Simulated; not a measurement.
Base system: ZnSiP$_{2}$ in the chalcopyrite structure (space group I-42d, No. 122).

```yaml
crystal:
  lattice:
    - [-2.65320, 2.65320, 5.18990]
    - [2.65320, -2.65320, 5.18990]
    - [2.65320, 2.65320, -5.18990]
  atoms:
    - { symbol: Zn, position: [0.00000, 0.00000, 0.00000] }
    - { symbol: Zn, position: [0.75000, 0.25000, 0.50000] }
    - { symbol: Si, position: [0.50000, 0.50000, 0.00000] }
    - { symbol: Si, position: [0.25000, 0.75000, 0.50000] }
    - { symbol: P, position: [0.87500, 0.86208, 0.48708] }
    - { symbol: P, position: [0.13792, 0.62500, 0.01292] }
    - { symbol: P, position: [0.37500, 0.38792, 0.51292] }
    - { symbol: P, position: [0.61208, 0.12500, 0.98708] }
```

Cartesian axes are those of the cell as printed.

Method: LDA (PAW, no spin-orbit coupling).

Strains are applied to the cell and any free atomic positions relax.

One change was made to it. Results:

| quantity | base | after |
|---|---|---|
| band gap | 1.11 eV | 1.01 eV |
| energy relative to the base (free energy F) | 0 meV/atom | +4.4 meV/atom |
| valence-band top at Γ (three highest levels, from the VBM) | 0.00, -0.11, -0.11 eV | 0.00, -0.22, -0.31 eV |

### Question
Which of these changes matches the shifts?
A) tensor shear ε_xz = +0.40 %
B) tensor shear ε_xz = +1.60 %
C) tensor shear ε_xz = +2.00 %
D) tensor shear ε_xz = +0.80 %

### Answer
B, tensor shear ε_xz = +1.60 %. For comparison, the band gap in the other runs: tensor shear ε_xz = +0.80 % gives 1.08 eV; tensor shear ε_xz = +2.00 % gives 0.94 eV; tensor shear ε_xz = +0.40 % gives 1.10 eV.

No phonon test of stability was made.
